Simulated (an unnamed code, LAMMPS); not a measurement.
Σ67 (776) [1-10] symmetric tilt, annealed from start 1, in Al (fcc). Cell 33.08 × 17.15 × 25.97 Å, Al876, 876 atoms. Prepared with Mendelev's EAM (Al_mm.eam.fs) in LAMMPS: 40 ps at 600 K, cooling over 40 ps and minimisation with the cell free along the normal, at the potential's lattice parameter; then scaled to the PBE one. 

Basis: localised support functions (accuracy medium) on a full density matrix. k-points: zone centre alone; occupations: Fermi-Dirac, 0.10 eV; spin polarisation not allowed. Scalar-relativistic, no spin-orbit coupling.

Q: Predict the bonding from PBE, support functions at accuracy medium on the grid of 420 eV (unnamed code).

A: 
- coordination (neighbours within 3.381 Å) = 2.1 % 10-fold, 6.8 % 11-fold, 91.1 % 12-fold
- Al-Al bonds, mean ± spread = 2.873 ± 0.071 Å
- pressure = -0.37 GPa
